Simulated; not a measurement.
Start from Li2Se in the anti-fluorite structure (space group Fm-3m, No. 225; a = 5.945 Å).

Structures relaxed with PBEsol/PAW, without spin-orbit coupling.

Base:

Simulated powder pattern, Co Kα, λ = 1.79026 Å (kinematic, ideal powder, no thermal factors, no anomalous dispersion; the 10 strongest lines at most, above 2 %, up to 2θ = 90°):

```json
[
 {"2θ (°)": "30.24", "I/Imax (%)": "100", "hkl": "(111)"},
 {"2θ (°)": "35.05", "I/Imax (%)": "38", "hkl": "(200)"},
 {"2θ (°)": "50.41", "I/Imax (%)": "46", "hkl": "(220)"},
 {"2θ (°)": "59.92", "I/Imax (%)": "44", "hkl": "(311)"},
 {"2θ (°)": "62.88", "I/Imax (%)": "9.5", "hkl": "(222)"},
 {"2θ (°)": "74.07", "I/Imax (%)": "7.6", "hkl": "(400)"},
 {"2θ (°)": "82.04", "I/Imax (%)": "19", "hkl": "(331)"},
 {"2θ (°)": "84.66", "I/Imax (%)": "13", "hkl": "(420)"}
]
```

Perturbation: an isotropic linear strain of +3.00 %; the atoms relax in the strained cell.

**Question.** Where do the lines fall after the change?

**Answer.** 
Simulated powder pattern, Co Kα, λ = 1.79026 Å (kinematic, ideal powder, no thermal factors, no anomalous dispersion; the 10 strongest lines at most, above 2 %, up to 2θ = 90°):

```csv
2θ (°),d (Å),I/Imax (%),hkl
29.33,3.535,100,(111)
34.00,3.062,39,(200)
48.85,2.165,47,(220)
58.01,1.846,44,(311)
60.85,1.768,9.7,(222)
71.57,1.531,7.7,(400)
79.17,1.405,19,(331)
81.65,1.369,13,(420)
```

The indices refer to the base's conventional cell; one index is shown for lines that coincide.

Whether these cells are dynamically stable was not tested.
